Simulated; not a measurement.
Take MgO in the rock salt structure (space group Fm-3m, No. 225; a = 4.254 Å) as the base. Axes: x, y, z lie along the cube axes.

Levels (PAW): PBE (420 eV, scalar-relativistic without spin-orbit coupling); r2SCAN (500 eV, no SOC).

Its gap is 4.46 eV with PBE and 5.34 eV with r2SCAN.

It is then changed as follows: uniaxial strain ε_xx = −5.65 %, all other strain components held at zero, atoms relaxed at fixed cell.

With PBE the gap becomes 4.96 eV.

### Question
If the r2SCAN correction stayed the same, what would the r2SCAN gap be, and what does the r2SCAN run give?

### Answer
A rigid correction of +0.88 eV gives 5.84 eV. The r2SCAN run gives 5.85 eV, so the two effects roughly add.

Single points use the geometry relaxed with PBE. No phonon test of stability was made.
